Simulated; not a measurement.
The reference is ZrS2 in the CdI2 type structure (space group P-3m1, No. 164; a = 3.6348 Å, c = 5.7197 Å; layered, stacked along the Cartesian z axis). Axes: x lies along a and z along c of the hexagonal cell.

Computed with PBE-D3(BJ), PAW, 420 eV (without spin-orbit coupling).

It is then changed as follows: uniaxial strain ε_xx = −3.39 %, all other strain components held at zero, atoms relaxed at fixed cell.

Predict the stress tensor and what it implies for the stiffness.

Stress of the strained cell less that of the base (GPa, compression positive):
```
   5.12    0.00    0.00
   0.00    0.92   -0.14
   0.00   -0.14    0.31
```

Then −Δσ_ii/ε with ε = -0.0339 gives secant stiffness values (nonlinear terms included at this strain): C11 ≈ 151 GPa, C12 ≈ 27 GPa and C13 ≈ 9.2 GPa.

As a check, the harmonic strain energy −½ V₀ Δσ:ε is 12 meV/atom; the computed energy rise is 11 meV/atom.

Stability against distortions was not tested.
